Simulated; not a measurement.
```yaml
crystal:
  lattice:
    - [5.20937, -0.00013, -0.04886]
    - [-0.00024, 6.01540, -0.04085]
    - [-0.45767, -1.30228, 25.89088]
  atoms:
    - { symbol: Mg, position: [0.86831, 0.82104, 0.99903] }
    - { symbol: Mg, position: [0.89617, 0.32536, 0.06007] }
    - { symbol: Mg, position: [0.38367, 0.58574, 0.05453] }
    - { symbol: Mg, position: [0.38312, 0.07188, 0.05985] }
    - { symbol: Mg, position: [0.23767, 0.35179, 0.15098] }
    - { symbol: Mg, position: [0.22422, 0.84717, 0.14759] }
    - { symbol: Mg, position: [0.73887, 0.09268, 0.14805] }
    - { symbol: Mg, position: [0.73719, 0.60604, 0.14691] }
    - { symbol: Mg, position: [0.57975, 0.87290, 0.24315] }
    - { symbol: Mg, position: [0.58321, 0.37348, 0.24338] }
    - { symbol: Mg, position: [0.08057, 0.62294, 0.24361] }
    - { symbol: Mg, position: [0.08155, 0.12350, 0.24352] }
    - { symbol: Mg, position: [0.92764, 0.39666, 0.33839] }
    - { symbol: Mg, position: [0.92743, 0.89688, 0.33835] }
    - { symbol: Mg, position: [0.42788, 0.14679, 0.33829] }
    - { symbol: Mg, position: [0.42743, 0.64684, 0.33831] }
    - { symbol: Mg, position: [0.27401, 0.92060, 0.43330] }
    - { symbol: Mg, position: [0.27352, 0.42019, 0.43323] }
    - { symbol: Mg, position: [0.77343, 0.67023, 0.43312] }
    - { symbol: Mg, position: [0.77456, 0.17049, 0.43339] }
    - { symbol: Mg, position: [0.62089, 0.44939, 0.52964] }
    - { symbol: Mg, position: [0.62005, 0.94121, 0.52927] }
    - { symbol: Mg, position: [0.11995, 0.19686, 0.53010] }
    - { symbol: Mg, position: [0.12073, 0.68908, 0.52931] }
    - { symbol: O, position: [0.06871, 0.10035, 0.10471] }
    - { symbol: O, position: [0.07199, 0.57613, 0.10273] }
    - { symbol: O, position: [0.54442, 0.83697, 0.10290] }
    - { symbol: O, position: [0.56393, 0.33913, 0.09998] }
    - { symbol: O, position: [0.40892, 0.61137, 0.19748] }
    - { symbol: O, position: [0.41046, 0.11255, 0.19753] }
    - { symbol: O, position: [0.90663, 0.36243, 0.19750] }
    - { symbol: O, position: [0.90762, 0.86073, 0.19667] }
    - { symbol: O, position: [0.75531, 0.13492, 0.29223] }
    - { symbol: O, position: [0.75462, 0.63579, 0.29226] }
    - { symbol: O, position: [0.25408, 0.88532, 0.29208] }
    - { symbol: O, position: [0.25455, 0.38540, 0.29230] }
    - { symbol: O, position: [0.10009, 0.65915, 0.38711] }
    - { symbol: O, position: [0.10181, 0.15872, 0.38718] }
    - { symbol: O, position: [0.60029, 0.40854, 0.38713] }
    - { symbol: O, position: [0.60143, 0.90929, 0.38715] }
    - { symbol: O, position: [0.44967, 0.18046, 0.48293] }
    - { symbol: O, position: [0.44491, 0.68433, 0.48109] }
    - { symbol: O, position: [0.94992, 0.93492, 0.48265] }
    - { symbol: O, position: [0.94490, 0.42996, 0.48128] }
    - { symbol: Sc, position: [0.31311, 0.45333, 0.63441] }
    - { symbol: Sc, position: [0.81338, 0.75080, 0.63360] }
    - { symbol: Sc, position: [0.31943, 0.96139, 0.69239] }
    - { symbol: Sc, position: [0.81947, 0.26959, 0.69253] }
    - { symbol: Sc, position: [0.32775, 0.46747, 0.75429] }
    - { symbol: Sc, position: [0.82751, 0.79089, 0.75216] }
    - { symbol: Sc, position: [0.33701, 0.98007, 0.81777] }
    - { symbol: Sc, position: [0.83672, 0.30126, 0.81780] }
    - { symbol: Sc, position: [0.34528, 0.49122, 0.88035] }
    - { symbol: Sc, position: [0.84549, 0.81123, 0.87560] }
    - { symbol: Sc, position: [0.35528, 0.99524, 0.93957] }
    - { symbol: Sc, position: [0.85377, 0.31434, 0.94019] }
```

The first 44 atoms are the substrate (MgO-rs), the rest the film (Sc).

Method: PBE (plane waves to 420 eV, PAW). No spin–orbit coupling; the runs are not spin-polarised; PBE gaps are too small against experiment. Its k-point mesh 5×5×1, Fermi–Dirac width 0.05 eV.

**Question.** Describe the bonding at the interfaces and give the barriers.

**Answer.** A periodic stack without vacuum, hcp Sc (1 1 0) on rock-salt MgO (1 1 1) (film strained to the substrate, started from cuts of the bulks and a machine-learned relaxation; slabs Mg24O20 and Sc12, which can lie off the formulas): substrate slab Mg24O20, film Sc12, surface cells [[-2, 1], [0, -2]] and [[1, 0], [0, 1]], film strained by +0.9 and +4.6 %, outermost planes Mg/Mg and Sc/Sc as cut, which need not be the usual terminations and can put a slab off its formula.
* **interface area**: 31.3 Å²
* **period**: 25.88 Å
* **heights between the nearest atoms of the two slabs at the two interfaces**: 2.68 and 1.52 Å
* **Mg–Sc contacts across the interfaces within 1.22 times the sum of covalent radii**: 13, mean 3.22 Å
* **hole barrier (PBE, at the middle of a substrate layer that carries a field)**: 2.87 eV
* **electron barrier (PBE, at the middle of a substrate layer that carries a field)**: 1.60 eV
* **slope of the mean potential energy in the substrate**: -8.3 MV/cm × e
